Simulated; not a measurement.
**Nb: point defects**

Base system: a 12-atom supercell of Nb in the bcc (W type) structure (space group Im-3m, No. 229; a = 3.303 Å) at its relaxed geometry.

One neutral defect a cell, atoms relaxed at fixed cell.

The values are results of plane-wave PAW DFT at the r2SCAN level (unnamed code 500 eV), no spin-orbit coupling, not measurements.

```csv
change,pressure,largest displacement of a host atom from its site in the perfect cell
perfect supercell,0.3 GPa,–
H interstitial (started 1.74 Å from the nearest host atom),3.0 GPa,0.07 Å
"Zr on a Nb site, symmetric start",3.4 GPa,0.06 Å
"Nb interstitial (started 1.74 Å from the nearest host atom), unshaken start",22.5 GPa,1.02 Å
Nb vacancy,…,…
```

### Question
What belongs in the blanks?

### Answer

- Nb vacancy, pressure: -5.4 GPa
- Nb vacancy, largest displacement of a host atom from its site in the perfect cell: 0.17 Å

The cell is small, so the values are those of an ordered compound at a high defect concentration; dilute-limit values will differ. The Zr cell had a symmetric start, kept the site's symmetry and may sit on a saddle. The Nb interstitial started unshaken at a site without symmetry in this cell; the H interstitial and the vacancy started slightly shaken. All final runs are without spin polarisation. All four defect cells have an odd electron count.
